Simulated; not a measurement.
End structure of Si2H6 on the (110) surface of silicon (H on every dangling bond; a constructed slab, bottom: 2 Si), one in a cell of 42 Å², started at the site 'top H':

```
CELL_PARAMETERS angstrom
      7.73575     0.00000     0.00000
      0.00000     5.47000     0.00000
      0.00000     0.00000    31.50000
ATOMIC_POSITIONS crystal
  Si 0.25441 0.49780 0.34731
  Si 0.75441 0.49780 0.34731
  Si 0.00440 0.25284 0.34730
  Si 0.50440 0.25284 0.34730
  Si 0.00478 0.00013 0.40804
  Si 0.50478 0.00013 0.40804
  Si 0.25478 0.75047 0.40805
  Si 0.75478 0.75047 0.40805
  Si 0.25501 0.50022 0.46934
  Si 0.75501 0.50022 0.46934
  Si 0.00501 0.25039 0.46933
  Si 0.50501 0.25039 0.46933
  Si 0.00490 0.99885 0.52977
  Si 0.50494 0.99929 0.52990
  Si 0.25506 0.75150 0.52987
  Si 0.75478 0.75142 0.52989
  Si 0.25517 0.49923 0.59035
  Si 0.75468 0.49941 0.59042
  Si 0.00491 0.25189 0.59009
  Si 0.50496 0.25081 0.59048
  Si 0.00489 0.99711 0.65011
  Si 0.50489 0.99799 0.65093
  Si 0.25504 0.75252 0.65070
  Si 0.75482 0.75252 0.65082
  H  0.25457 0.65600 0.30831
  H  0.75457 0.65600 0.30831
  H  0.00453 0.09475 0.30829
  H  0.50453 0.09475 0.30829
  H  0.00538 0.15989 0.68864
  H  0.50502 0.15747 0.68978
  H  0.25461 0.59331 0.68958
  H  0.75542 0.59337 0.68971
  Si 0.15387 0.11679 0.77281
  Si 0.85066 0.15258 0.77401
  H  0.20574 0.86802 0.75769
  H  0.23334 0.30308 0.74411
  H  0.22569 0.15322 0.81648
  H  0.78316 0.10226 0.81766
  H  0.79663 0.40502 0.76147
  H  0.76847 0.97459 0.74421
```

Slab: 40 atoms, 12.1 Å thick at the start with caps and adatoms under the adsorbate (thin: gaps and levels are the slab's own); k 3x4x1, smearing 0.01 eV, dipole-corrected; 16 atoms held, the rest relaxed; no symmetry held; no spin, no spin-orbit, no U. At the end no host atom lies within bonding distance. In D3-corrected PBE it is, or lies within 0.03 eV of, the lowest of the starts that converged.

A negative adsorption energy means that the adsorbate is more stable on the surface than in its reference.

### Question
Give the change of the step from the bottom to the top vacuum level, against the clean slab at the level PBE with D3(BJ) dispersion run with an electronic-structure code.

### Answer
0.078 eV

### Question
Estimate the adsorption energy against Si2H6(g) that PBE with D3(BJ) dispersion returns for this input.

### Answer
-0.35 eV
